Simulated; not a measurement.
# Convergence series on a (101) slab of TiPt3 (cut from a parent of space group no. 221; 16 atoms in the cell)

```
Pt3Ti
1.0
    3.86566     0.00000     0.00000
    0.00000     5.46687     0.00000
    0.00000     0.00000    25.71270
Ti Pt
4 12
Direct
  0.00000   0.62500   0.36509
  0.00000   0.12500   0.47302
  0.00000   0.62500   0.58094
  0.00000   0.12500   0.68887
  0.50000   0.87500   0.31113
  0.50000   0.37500   0.31113
  0.00000   0.12500   0.36509
  0.50000   0.37500   0.41905
  0.50000   0.87500   0.41905
  0.00000   0.62500   0.47302
  0.50000   0.87500   0.52698
  0.50000   0.37500   0.52698
  0.00000   0.12500   0.58094
  0.50000   0.37500   0.63491
  0.50000   0.87500   0.63491
  0.00000   0.62500   0.68887
```

Method: PBE, PAW files (plane waves).

The starting cell comes from a database of computed structures (which also holds hypothetical and non-ambient phases and stackings), without a prior relaxation at this level. The slab is cut from that crystal, and its faces are unrelaxed. Its lattice was rescaled in the plane by a random factor within 2.5 % of one. Spin polarisation is off. The two faces of this cut differ, and no dipole correction was used. In the base run, forces exceed 1 eV/Å.

Held fixed: basis.ecutwfc = 30.9 Ry; kpoints.mp_grid.grid = 7 5 1; hamiltonian.xc = pbe; hamiltonian.pseudopotentials = {kind: paw} (the program's default PAW files); scf.occupations.method = gaussian; scf.occupations.width = 0.01 Ry.

ΔF is the free energy per atom less that of the last row (28.0).

The series runs over vacuum between outermost atoms (Å) = 3.0; 4.0; 5.0; 6.0; 8.0; 10.0; 12.0; 15.0; 16.0; 18.0; 22.0; 28.0.

Problem. From which setting on does the largest force stay within 0.02 eV/Å of the last one?

Solution. From vacuum between outermost atoms (Å) = 6.0 on; the one before it is off by 0.027 eV/Å. The value it settles on is 1.366 eV/Å at this level of theory and with the other settings as held.

Problem. From which setting on does the energy stay within 5 meV/atom of the last one?

Solution. From vacuum between outermost atoms (Å) = 6.0 on; the one before it is off by 8.8 meV/atom.

```csv
vacuum between outermost atoms (Å),ΔF (meV/atom),largest force (eV/Å),plane waves,iterations
3.0,-108.6,1.275,5245,15
4.0,-31.0,1.306,5667,16
5.0,-8.8,1.339,6111,16
6.0,-3.3,1.357,6527,13
8.0,-1.20,1.366,7381,13
10.0,-0.72,1.367,8171,13
12.0,-0.49,1.366,8987,13
15.0,-0.29,1.366,10257,13
16.0,-0.25,1.366,10663,13
18.0,-0.18,1.366,11531,13
22.0,-0.08,1.366,13161,13
28.0,0.00,1.366,15645,13
```

Keys are those of the program.
